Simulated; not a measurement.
# Short convergence ladders for a (110) slab of CoPt (cut from a parent of space group no. 123; 10 atoms in the cell)

```
CELL_PARAMETERS angstrom
      3.71850     0.00000     0.00000
      0.00000     3.82326     0.00000
      0.00000     0.00000    21.64651
ATOMIC_POSITIONS crystal
  Co 0.00000 0.75000 0.32338
  Pt 0.50000 0.25000 0.32338
  Co 0.00000 0.25000 0.41169
  Pt 0.50000 0.75000 0.41169
  Co 0.00000 0.75000 0.50000
  Pt 0.50000 0.25000 0.50000
  Co 0.00000 0.25000 0.58831
  Pt 0.50000 0.75000 0.58831
  Co 0.00000 0.75000 0.67662
  Pt 0.50000 0.25000 0.67662
```
Moments meant for the start (each program seeds them in its own way; μB, in the order of the atoms Co Pt Co Pt Co Pt Co Pt Co Pt): 3.0 0.0 3.0 0.0 3.0 0.0 3.0 0.0 3.0 0.0.

Base method: PBE (plane waves, PAW).

Base settings: basis.ecutwfc = 420 eV; kpoints.mp_grid.grid = 4 4 1; hamiltonian.xc = pbe; hamiltonian.pseudopotentials = {kind: paw} (the program's default PAW files); magnetization.spin_polarized = true; scf.occupations.method = gaussian; scf.occupations.width = 0.1 eV.

The count of work is k-points × plane waves × bands × iterations; it is no time. 

**The vacuum**

The mesh stays at the base's, so the ladder's end is converged at best in this setting alone.

Only quantities that move along the ladder and can be compared are tabulated.

These are the values that this program gave, and no reference: magnetic slabs can end in a higher state.

| vacuum between outermost atoms (Å) | free energy less the last step's (meV/atom) | largest difference of a force vector from the last step's (eV/Å) | net moment (μB/atom) | count of work / last |
|---|---|---|---|---|
| 3.0 | -146.38 | 1.248 | 1.200 | 0.29 |
| 4.0 | -29.14 | 0.406 | 1.210 | 0.34 |
| 5.0 | -3.22 | 0.084 | 1.185 | 0.48 |
| 7.0 | 0.22 | 0.005 | 1.192 | 0.32 |
| 10.0 | 0.02 | 0.000 | 1.194 | 0.40 |
| 14.0 | -0.01 | 0.000 | 1.194 | 0.47 |
| 30.0 | 0.00 | 0.000 | 1.194 | 1.0 |

Smallest vacuum between outermost atoms (Å) that holds the forces within 0.01 eV/Å of the last step, with all finer ones: 7.0, at 0.32 of the last step's count of work; the step before is off by 0.084 eV/Å.

Smallest vacuum between outermost atoms (Å) that holds the free energy within 1 meV/atom of the last step, with all finer ones: 7.0, at 0.32 of the last step's count of work; the step before is off by 3.2 meV/atom.

**The k-point mesh**

Only quantities that move along the ladder and can be compared are tabulated.

The magnetic state is not the same in all runs (site moments differ, or a search went on to a lower state), so steps between rows are not convergence errors alone.

These are the values that this program gave, and no reference: magnetic slabs can end in a higher state.

| kpoints.mp_grid.grid | free energy less the last step's (meV/atom) | largest difference of a force vector from the last step's (eV/Å) | net moment (μB/atom) | count of work / last |
|---|---|---|---|---|
| 2 2 1 | 74.40 | 0.369 | 1.048 | 0.062 |
| 4 4 1 | 3.04 | 0.026 | 1.194 | 0.13 |
| 5 5 1 | -4.79 | 0.015 | 1.217 | 0.15 |
| 7 6 1 | -0.15 | 0.016 | 1.218 | 0.26 |
| 9 9 1 | -0.37 | 0.012 | 1.222 | 0.37 |
| 10 10 1 | 0.08 | 0.007 | 1.197 | 0.56 |
| 14 14 1 | 0.00 | 0.000 | 1.202 | 1.0 |

Coarsest kpoints.mp_grid.grid that holds the free energy within 2 meV/atom of the last step, with all finer ones: 7 6 1, at 0.26 of the last step's count of work; the step before is off by 4.8 meV/atom.

Coarsest kpoints.mp_grid.grid that holds the net moment within 0.05 μB/atom of the last step, with all finer ones: 4 4 1, at 0.13 of the last step's count of work; the step before is off by 0.15 μB/atom.

**The plane-wave cutoff**

The mesh stays at the base's, so the ladder's end is converged at best in this setting alone.

Only quantities that move along the ladder and can be compared are tabulated.

These are the values that this program gave, and no reference: magnetic slabs can end in a higher state.

| basis.ecutwfc | free energy less the last step's (meV/atom) | largest difference of a force vector from the last step's (eV/Å) | net moment (μB/atom) |
|---|---|---|---|
| 210 eV | 11758.22 | 0.840 | 1.131 |
| 250 eV | 2724.81 | 0.573 | 1.121 |
| 295 eV | 423.38 | 0.053 | 1.179 |
| 355 eV | 22.01 | 0.002 | 1.193 |
| 420 eV | 3.47 | 0.001 | 1.194 |
| 505 eV | 0.99 | 0.000 | 1.195 |
| 840 eV | 0.00 | 0.000 | 1.195 |

Coarsest basis.ecutwfc that holds the forces within 0.02 eV/Å of the last step, with all finer ones: 355 eV; the step before is off by 0.053 eV/Å.

Coarsest basis.ecutwfc that holds the net moment within 0.01 μB/atom of the last step, with all finer ones: 355 eV; the step before is off by 0.016 μB/atom.

Coarsest basis.ecutwfc that holds the free energy within 5 meV/atom of the last step, with all finer ones: 420 eV; the step before is off by 22 meV/atom.

On the base run: the starting cell has typed, rounded lattice constants, without a prior relaxation at this level. The slab is cut from that crystal, and its faces are unrelaxed. Its lattice was rescaled by up to half a per cent. The magnetic order is the one reached from the typed start; others were not searched systematically. Without a gap this mesh is coarse (it stands for a supercell whose shortest in-plane vector is 15 Å).

Left out of this page: 1 run of the series with a known weakness of the program.

Keys are those of the program.
